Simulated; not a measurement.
**Ba under a change: uniaxial strain ε_yy = +0.44 %**

Base system: Ba in the bcc (W type) structure (space group Im-3m, No. 229; a = 5.024 Å; relaxed with 0.1 eV smearing). Axes: x, y, z lie along the cube axes.

Modification: uniaxial strain ε_yy = +0.44 %, all other strain components held at zero; the atoms relax in the strained cell.

Computed with DFT with PBE, PAW potentials and a 420 eV plane-wave cutoff, spin-orbit coupling left out. Settings: 19×19×19 k-points, 0.1 eV Fermi–Dirac smearing.

- Volume per atom: 63.69 Å³ (base 63.41 Å³)
- Space group: I4/mmm (No. 139) (base Im-3m (No. 229))
- Shortest interatomic distance: 4.357 Å (base 4.351 Å)
- Energy relative to the base (free energy F): 0.0 meV/atom
- Pressure (mean of the normal stresses, compression positive): 0.0 GPa (base 0.0 GPa)
- Band gap: zero (base zero)
- Stress (xx, yy, zz, yz, xz, xy; compression positive): (0.0, 0.0, 0.0, 0.0, 0.0, 0.0) GPa

Cost of the whole job for the changed cell (relaxation, final SCF and bands): about 40 core-seconds (a rough figure).

No phonon test of stability was made.
